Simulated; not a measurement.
A self-consistent single point of I (P1, 4 atoms in the cell) with the unnamed code.

Level of theory: PBE, PAW files (plane waves; the unnamed code).

The change in words: atoms moved at random. Reference geometry:
```
I
1.0
    2.40290    -3.64700     0.00000
    2.40290     3.64700     0.00000
    0.00000     0.00000     9.82231
I
4
Direct
  0.84600   0.84600   0.88300
  0.65400   0.65400   0.38300
  0.34600   0.34600   0.61700
  0.15400   0.15400   0.11700
```

Reference input (self-consistent single point, DFT, PBE, plane waves, PAW files): basis.ecutwfc = 420 eV; kpoints.mp_grid.grid = 4 4 2; hamiltonian.xc = pbe; hamiltonian.pseudopotentials = {kind: paw} (the program's default PAW files); scf.occupations.method = fermi_dirac; scf.occupations.width = 0.01 eV. This run's input differs from it in these lines:

Unnamed-code input:
```diff
@@ -6,6 +6,6 @@
   atoms:
-    - { symbol: I, position: [0.846000, 0.846000, 0.883000] }
-    - { symbol: I, position: [0.654000, 0.654000, 0.383000] }
-    - { symbol: I, position: [0.346000, 0.346000, 0.617000] }
-    - { symbol: I, position: [0.154000, 0.154000, 0.117000] }
+    - { symbol: I, position: [0.858209, 0.839173, 0.879036] }
+    - { symbol: I, position: [0.653713, 0.661950, 0.381950] }
+    - { symbol: I, position: [0.345432, 0.351438, 0.619685] }
+    - { symbol: I, position: [0.142646, 0.147439, 0.119329] }
 basis:
```

Output, abridged:

```
SCF iter   1: F=—  HF=-30052.175304 eV  |F-HF|=—  |Δ(HF+E_count)|=         —  Δρ=2.22e-2  dr2=7.39e-1  ethr=3.10e-3  ⟨swp⟩=9.6  Hψ=3958  notcnv=0
all-band conjugate gradients solve this SCF's bands
preconditioner: auto → Resta (q_TF=auto, 2.337 Å⁻¹)
SCF iter   2: F=—  HF=-30051.994242 eV  |F-HF|=—  |Δ(HF+E_count)|=   1.81e-1  Δρ=1.19e-2  dr2=2.18e-1  ethr=1.09e-3  ⟨swp⟩=2.8  Hψ=1109  notcnv=0  defer=35
   [... lines left out ...]
SCF iter   6: F=—  HF=-30051.930022 eV  |F-HF|=—  |Δ(HF+E_count)|=   3.18e-5  Δρ=8.14e-5  dr2=1.75e-5  ethr=7.08e-7  ⟨swp⟩=2.0  Hψ=927  notcnv=0  defer=37
SCF iter   7: F=—  HF=-30051.930021 eV  |F-HF|=—  |Δ(HF+E_count)|=   7.15e-7  Δρ=3.28e-5  dr2=4.46e-6  ethr=2.57e-8  ⟨swp⟩=2.0  Hψ=1071  notcnv=0  defer=37
SCF iter   8: F=—  HF=-30051.930023 eV  |F-HF|=—  |Δ(HF+E_count)|=   1.39e-6  Δρ=1.38e-5  dr2=5.80e-7  ethr=6.56e-9  ⟨swp⟩=2.0  Hψ=1059  notcnv=0  defer=37
SCF iter   9: F=-30051.930023 eV  HF=-30051.930023 eV  |F-HF|=1.16e-8  |Δ(HF+E_count)|=   1.54e-7  Δρ=4.68e-6  dr2=3.46e-8  ethr=1.47e-10  ⟨swp⟩=15.3  Hψ=4032  notcnv=0
SCF 1 converged in 9 iterations: F = -30051.930023 eV  dr2 = 3.46e-8
Free energy (F): -30051.930023 eV
Internal energy: -30051.930023 eV  (E = F + TS)
E sigma→0 (E₀):  -30051.930023 eV
Fermi energy:    5.360385 eV
--- Forces (eV/Å), atoms counted from 1 ---
  atom   1  I     -0.12247822     0.05370544    -0.17750260
  atom   2  I      0.01955464     0.00083633    -0.17792947
  atom   3  I     -0.00190508    -0.02828335     0.15444202
  atom   4  I      0.10482377    -0.02625812     0.20099090
--- Stress (GPa, compression-positive) ---
        0.112802       0.000143       0.082578
        0.000143       1.251280       0.011331
        0.082578       0.011331       0.233990
  P = ⅓ Tr σ = 0.5327 GPa (5.327 kbar)
  The stress holds the Pulay correction. Without it, at fixed plane waves, as pw.x and ABINIT print it: P = 0.5208 GPa
```

The run converged in 9 iterations. Against the reference run the free energy falls by 4.7 meV/atom, the pressure goes from 0.82 to 0.53 GPa, the largest force goes from 0.399 to 0.228 eV/Å and the gap on the mesh goes from 1.163 to 1.040 eV.

The starting cell has typed, rounded lattice constants, without a prior relaxation at this level. Its lattice was rescaled by a random factor within 2.5 % of one. For this run, on top of that: atoms moved at random. Spin-orbit coupling is off. The unnamed code's pressure includes its estimate of the finite-basis (Pulay) stress.
